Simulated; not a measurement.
Surface: C(111) 1x1 surface, 12 top atoms, 3 bilayers, bottom bilayer H-capped and fixed, every top atom capped by H; cell 7.5 x 8.7 Å; two neighbouring H replaced by NH2; about 5 Å thick over the host's atoms, 36 atoms held. Method: PBE-D3(BJ) (plane waves to 420 eV, PAW). Sampling: 2x1x1 k points. The slab states were run without spin polarisation. A thicker slab, a larger cell or a denser mesh can move such energies by a tenth of an eV or more. Energies are static: no zero-point or thermal part.

Step: the surface fragment of SiH4 exchanges a second ligand with a neighbouring N-H group, starting from the surface left by an earlier step (SiH4 exchanges a ligand with a surface N-H group and H2 forms), after H2 has left. Start, atoms near the reaction:

```
atom     x (Å)   y (Å)   z (Å)
------  ------  ------  ------
C(0)    -0.005  -0.013   6.702
C(1)     1.252   2.169   6.743
C(2)     1.256   0.716   6.223
C(3)    -0.004   2.905   6.232
H(14)   -0.018  -0.046   7.808
C(15)   -0.005   4.361   6.712
H(29)   -0.024   4.382   7.814
C(31)    2.520  -0.012   6.699
C(32)    3.781   2.170   6.717
C(34)    2.517   2.904   6.255
H(45)    2.542  -0.058   7.806
H(46)    3.819   2.171   7.820
C(47)    2.518   4.359   6.783
C(63)   -1.267   2.174   6.704
H(77)   -1.325   2.181   7.809
N(94)    2.589   4.440   8.242
H(96)    3.088   5.273   8.532
N(97)    1.237   2.166   8.230
H(98)    1.851   1.426   8.573
H(99)    0.305   1.916   8.564
Si(a0)   1.853   3.760   9.660
H(a2)    0.372   3.845   9.927
H(a3)    2.433   2.542  10.336
H(a4)    2.372   4.854  10.586
```

An image on its path:

```
atom     x (Å)   y (Å)   z (Å)
------  ------  ------  ------
C(0)    -0.005  -0.003   6.706
C(1)     1.253   2.192   6.764
C(2)     1.258   0.731   6.237
C(3)    -0.005   2.913   6.222
H(14)   -0.017  -0.042   7.812
C(15)   -0.007   4.367   6.697
H(29)   -0.040   4.386   7.800
C(31)    2.518  -0.001   6.710
C(32)    3.780   2.178   6.715
C(34)    2.517   2.913   6.250
H(45)    2.525  -0.014   7.814
H(46)    3.813   2.167   7.816
C(47)    2.518   4.382   6.750
C(63)   -1.266   2.182   6.701
H(77)   -1.306   2.192   7.806
N(94)    2.561   4.448   8.204
H(96)    3.242   5.096   8.579
N(97)    1.228   2.196   8.241
H(98)    2.270   1.345   9.555
H(99)    0.383   1.736   8.571
Si(a0)   1.696   3.511   9.315
H(a2)    0.385   3.848   9.974
H(a3)    2.571   1.470  10.257
H(a4)    2.638   3.648  10.495
```

Which atoms feel the largest forces, and does the image come before the top or after it?


| atom | Fx | Fy | Fz (eV/Å) |
|---|---|---|---|
| H(98) | 0.34 | -0.34 | 0.57 |
| H(a3) | 0.20 | -0.48 | 0.21 |
| H(a4) | -0.09 | -0.43 | -0.13 |
The image lies after the top, +0.43 eV over the start.
